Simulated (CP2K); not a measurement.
CP2K run on Y2MgSe4 (Fd-3m, 14 atoms in the cell): self-consistent single point.

Computed with LDA (Pade form), GPW, TZVP-MOLOPT-SR-GTH basis, GTH-PADE potentials (GTH_POTENTIALS) in CP2K.

```
CELL_PARAMETERS angstrom
      8.22757     0.00000     0.00000
      4.11379     7.12528     0.00000
      4.11379     2.37509     6.71778
ATOMIC_POSITIONS crystal
  Y  0.62500 0.12500 0.62500
  Y  0.62500 0.62500 0.62500
  Y  0.12500 0.62500 0.62500
  Y  0.62500 0.62500 0.12500
  Mg 0.25000 0.25000 0.25000
  Mg 0.00000 0.00000 0.00000
  Se 0.87052 0.87052 0.38844
  Se 0.37948 0.86156 0.37948
  Se 0.87052 0.87052 0.87052
  Se 0.86156 0.37948 0.37948
  Se 0.87052 0.38844 0.87052
  Se 0.37948 0.37948 0.86156
  Se 0.38844 0.87052 0.87052
  Se 0.37948 0.37948 0.37948
```

Reference input (self-consistent single point, DFT LDA (Pade form), GPW, TZVP-MOLOPT-SR-GTH basis, GTH-PADE potentials (GTH_POTENTIALS)): CUTOFF = 500 Ry; REL_CUTOFF = 50 Ry; SMEAR/METHOD = FERMI_DIRAC; ELECTRONIC_TEMPERATURE = 232.09 K; KPOINTS/SCHEME = MONKHORST-PACK 2 2 2; GAMMA_CENTERED = T; XC_FUNCTIONAL = PADE; Y/BASIS_SET = TZVP-MOLOPT-SR-GTH-q11; Y/POTENTIAL = GTH-PADE-q11; Mg/BASIS_SET = TZVP-MOLOPT-SR-GTH-q2; Mg/POTENTIAL = GTH-PADE-q2; Se/BASIS_SET = TZVP-MOLOPT-SR-GTH-q6. This run's input differs from it in these lines:

```diff
@@ -39,4 +39,3 @@
     &KPOINTS
-      SCHEME MONKHORST-PACK 2 2 2
-      GAMMA_CENTERED T
+      SCHEME MACDONALD 2 2 2 0.25 0.25 0
     &END KPOINTS
```

The program printed (abridged):

```
 SCF WAVEFUNCTION OPTIMIZATION

  Step     Update method      Time    Convergence         Total energy    Change
     1 NoMix/Diag. 0.20E+00      -     2.74195403      -232.6052313793 -2.33E+02
     2 Broy./Diag. 0.20E+00      -     0.04673340      -231.7782890424  8.27E-01
     3 Broy./Diag. 0.20E+00      -     0.09684819      -231.9298732090 -1.52E-01
     4 Broy./Diag. 0.20E+00      -     0.01784960      -232.1972408217 -2.67E-01
     5 Broy./Diag. 0.20E+00      -     0.00860084      -232.1377870534  5.95E-02
     6 Broy./Diag. 0.20E+00      -     0.00251010      -232.0695656675  6.82E-02
     7 Broy./Diag. 0.20E+00      -     0.00030004      -232.0323037148  3.73E-02
     8 Broy./Diag. 0.20E+00      -     0.00032742      -232.0272764944  5.03E-03
     9 Broy./Diag. 0.20E+00      -     0.00003026      -232.0252180551  2.06E-03
    10 Broy./Diag. 0.20E+00      -     0.00004059      -232.0264885262 -1.27E-03
    11 Broy./Diag. 0.20E+00      -     0.00000952      -232.0270843915 -5.96E-04
    12 Broy./Diag. 0.20E+00      -     0.00000328      -232.0270099980  7.44E-05
    13 Broy./Diag. 0.20E+00      -     0.00000240      -232.0269019271  1.08E-04
    14 Broy./Diag. 0.20E+00      -     0.00000006      -232.0268583282  4.36E-05
  *** SCF run converged in    14 steps ***

  Overlap energy of the core charge distribution:               0.00000004964600
  Self energy of the core charge distribution:               -450.20261978172704
  Core Hamiltonian energy:                                     98.76420161871800
  Hartree energy:                                             156.85992496512762
  Exchange-correlation energy:                                -37.44836517996245
  Electronic entropic energy:                                  -0.00000000000000
  Fermi energy:                                                 0.14402341408183

  Total energy:                                              -232.02685832819785
  Total energy (extrapolated to T->0):                       -232.02685832819785

                     Mulliken Population Analysis

   [... lines left out ...]

 STRESS| Analytical stress tensor [bar]
 STRESS|                        x                   y                   z
 STRESS|      x       -2.61713503666E+04  -1.16510899159E-02  -1.53167661665E-02
 STRESS|      y       -1.16510899159E-02  -2.61710984049E+04  -1.10853764472E-01
 STRESS|      z       -1.53167661665E-02  -1.10853764472E-01  -3.15951824799E+04
 STRESS| 1/3 Trace                                            -2.79792104171E+04
```

The run converged in 14 iterations. Against the reference run the free energy drops by 16.8 meV/atom, the pressure goes from -2.60 to -2.80 GPa, the largest force hardly changes (0.396 to 0.400 eV/Å) and the gap on the mesh goes from 1.027 to 1.653 eV.

The starting cell comes from a database of computed structures (which also holds hypothetical and non-ambient phases and stackings), without a prior relaxation at this level. Values carry the incompleteness of an atom-centred basis. Another mesh or the band path of this cell gives a smaller gap, so this value is not converged in the mesh. The uneven shift of the k-mesh also breaks the cubic symmetry: the unequal diagonal stresses (-2.62 and -3.16 GPa) are an artefact of it, and in the reference run all three are -2.60 GPa.

Cost on one core of a shared machine: roughly 80 s.
